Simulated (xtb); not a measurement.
xtb 6.7.1, GFN1-xTB: Ba(k2OAc)2(dme) (CC1[O][Ba]23([O]C(C)=[O]->2)(<-[O]=1)<-[O](C)CC[O]->3C), 31 atoms. The geometry is a generated start, not checked to be a minimum at this level.

- method = GFN1-xTB
- --acc = 1 (default)
- --etemp (K) = 300 (default)
- detailed input (--input) = none: ANC optimiser, Lindh (1995) Hessian, microcycle=20, maxdispl=1.0, hlow=0.01 (default)
- basis functions = 98
- valence electrons = 86

The structure is relaxed from this start with --opt LEVEL for the levels crude, sloppy, loose, lax, normal, tight, vtight, extreme, once each. Up to the end of the extreme run atoms move by at most 1.1 Å along an axis.

Question: Choose the cheapest level whose final energy lies within 5 meV of that of extreme.

Answer: normal: 39 cycles against 68, ending 0.85 meV above.

```csv
level,cycles,energy above the extreme run (meV),gradient norm (eV/Å)
crude,4,54,0.48
sloppy,6,46,0.12
loose,18,11,0.13
lax,22,8.5,0.041
normal,39,0.85,0.047
tight,47,0.31,0.0078
vtight,68,under 0.01,0.0023
extreme,68,—,0.0023
```
